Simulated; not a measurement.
Worked example: self-consistent single point of FeSb (P3m1, 4 atoms in the cell) in the unnamed code.

Method: LDA (PW92), default PAW files made with PBE (plane waves; the unnamed code).

The change in words: lattice scaled by 0.98; kpoints.mp_grid.grid: 7 7 5 → 15 15 11; scf.occupations.width: 0.1 eV → 0.05 eV. Reference geometry:
```xyz
4
Lattice="3.9947 0.0000 0.0000 -1.9974 3.4595 0.0000 0.0000 0.0000 4.9947" Properties=species:S:1:pos:R:3 pbc="T T T"
Fe     0.0000     0.0000     0.0500
Fe     0.0000     0.0000     2.4973
Sb     1.9974     1.1532     1.2487
Sb     0.0000     2.3064     3.7460
```
Moments meant for the start (each program seeds them in its own way; μB, in the order of the atoms Fe Fe Sb Sb): 4.0 4.0 0.0 0.0.

Reference input (self-consistent single point, DFT, LDA (PW92), plane waves, default PAW files made with PBE): basis.ecutwfc = 420 eV; kpoints.mp_grid.grid = 7 7 5; hamiltonian.xc = lda; hamiltonian.pseudopotentials = {kind: paw} (the program's default PAW files); magnetization.spin_polarized = true; scf.occupations.method = fermi_dirac; scf.occupations.width = 0.1 eV. This run's input differs from it in these lines:

Unnamed-code input:
```diff
@@ -2,5 +2,5 @@
   lattice:
-    - [3.994736, 0.000000, 0.000000]
-    - [-1.997368, 3.459542, 0.000000]
-    - [0.000000, 0.000000, 4.994661]
+    - [3.914841, 0.000000, 0.000000]
+    - [-1.957421, 3.390351, 0.000000]
+    - [0.000000, 0.000000, 4.894768]
   atoms:
@@ -14,3 +14,3 @@
   mp_grid:
-    grid: [7, 7, 5]
+    grid: [15, 15, 11]
 hamiltonian:
@@ -24,3 +24,3 @@
     method: fermi_dirac
-    width: 0.1 eV
+    width: 0.05 eV
 output:
```

Log, with long lists cut:

```
SCF iter   1: F=—  HF=-21511.159221 eV  |F-HF|=—  |Δ(HF+E_count)|=         —  Δρ=1.61e-1 (↑1.61e-1 ↓1.33e-1)  dr2=1.66e0  dr2_m=1.25e1  M=3.064 μB ∫|m|=3.539 μB  β_m=0.30  ethr=2.64e-3  ⟨swp⟩=1.1  Hψ=114453  notcnv=0
Mixer restart at iter 1: flushing history
all-band conjugate gradients solve this SCF's bands
preconditioner: auto → Kerker (q_TF=auto, 2.707 Å⁻¹)
spin=Collinear: Kerker preconditioning applied to the charge; magnetization (m = ρ↑ − ρ↓) channel mixes plain (no charge-response kernel on spin).
   [... lines left out ...]
SCF iter  14: F=—  HF=-21511.836737 eV  |F-HF|=—  |Δ(HF+E_count)|=   1.91e-9  Δρ=2.37e-6 (↑1.92e-6 ↓2.37e-6)  dr2=1.16e-8  dr2_m=9.24e-11  M=1.942 μB ∫|m|=2.268 μB  β_m=0.91  ethr=2.88e-10  ⟨swp⟩=2.0  Hψ=24833  notcnv=0  defer=1831
SCF iter  15: F=-21511.836736 eV  HF=-21511.836737 eV  |F-HF|=8.60e-8  |Δ(HF+E_count)|=   2.47e-9  Δρ=7.08e-6 (↑3.47e-6 ↓7.08e-6)  dr2=8.84e-8  dr2_m=2.24e-9  M=1.942 μB ∫|m|=2.268 μB  ethr=1.87e-11  ⟨swp⟩=7.7  Hψ=88370  notcnv=0
SCF 1 converged in 15 iterations: F = -21511.836736 eV  dr2 = 8.84e-8
Magnetization: 1.9416 μB (31.9708 up, 30.0292 down)
Absolute magnetization: 2.2687 μB (∫|ρ↑−ρ↓|, with the PAW one-centre terms)
Spin contamination: 0.0442 ħ² per cell (⟨S²⟩ above its minimum at these occupations)
Per-site moments (μB) at R_I (Å): [(1.0202346972903984, 0.9893327719902), (1.0215152615459193, 0.9893327719902), (-0.03386430720569072, 1.0507466193413166), (-0.037227935561727696, 1.0602197734534735)]
Free energy (F): -21511.836736 eV
Internal energy: -21511.809883 eV  (E = F + TS)
E sigma→0 (E₀):  -21511.823310 eV
Entropy (-TS):   -0.026853 eV (-6.713 meV/atom)
Fermi energy:    16.105048 eV
--- Forces (eV/Å), atoms counted from 1 ---
  atom   1  Fe    -0.00000000     0.00000000    -0.40431024
  atom   2  Fe     0.00000000    -0.00000000     0.18583884
   [... lines left out ...]
  atom   4  Sb    -0.00000000    -0.00000000     0.10636484
--- Stress (GPa, compression-positive) ---
       -0.780540      -0.000000       0.000000
       -0.000000      -0.780540      -0.000000
        0.000000      -0.000000       0.544190
  P = ⅓ Tr σ = -0.3390 GPa (-3.390 kbar)
  The stress holds the Pulay correction. Without it, at fixed plane waves, as pw.x and ABINIT print it: P = -0.4542 GPa
```

The run converged in 15 iterations. Against the reference run the free energy goes down by 16.5 meV/atom, the pressure goes from -7.61 to -0.34 GPa, the largest force goes from 0.314 to 0.404 eV/Å and the size of the net moment goes from 0.59 to 0.49 μB/atom.

The starting cell comes from a database of computed structures (which also holds hypothetical and non-ambient phases and stackings), without a prior relaxation at this level. Its lattice was rescaled by up to half a per cent. One atom was moved a little off its site on purpose. For this run, on top of that: lattice scaled by 0.98. The magnetic order is the one reached from the typed start; others were not searched systematically. The unnamed code's pressure includes its estimate of the finite-basis (Pulay) stress.

Cost on one core of a shared machine: roughly 3 min.
